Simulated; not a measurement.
The reference is NiO in the rock salt structure (space group Fm-3m, No. 225; a = 4.200 Å; ferromagnetic).

The values are results of PBEsol+U (U_eff on d states: Ni 6.20 eV) (PAW, no spin-orbit coupling), not measurements.

Each order is relaxed in cell and atoms; arrows give the starting signs on the magnetic atoms, and q is in reciprocal vectors of the two-atom primitive cell, not of the cubic cell.

One change was made to it. Results:

The energy goes up by 6 meV/atom; the band gap increases by 0.08 eV to 2.12 eV.

What was done to the base?
A) ↑↓ start, q = (0, 0, 1/2), 4 atoms
B) non-magnetic
C) ↑↓ start, q = (0, 1/2, 1/2), 4 atoms

C, ↑↓ start, q = (0, 1/2, 1/2), 4 atoms. For comparison, the band gap in the other runs: ↑↓ start, q = (0, 0, 1/2), 4 atoms gives 3.03 eV; non-magnetic gives zero.

The magnetic state is the one reached from the starting moments; the real material's order can differ, and small cells can't hold many antiferromagnetic ones. Whether these cells are dynamically stable was not tested. The base started in Pm-3m and relaxed to Fm-3m at this level. The ferromagnetic base's gap joins edges of opposite spin (a spin-flip gap); in the two antiferromagnetic runs both spins have the same gap. Spin-polarised in the final run: ↑↓ start, q = (0, 1/2, 1/2), 4 atoms, base and ↑↓ start, q = (0, 0, 1/2), 4 atoms; the other runs are not. In its common phase, real NiO is an antiferromagnetic insulator at low temperature.
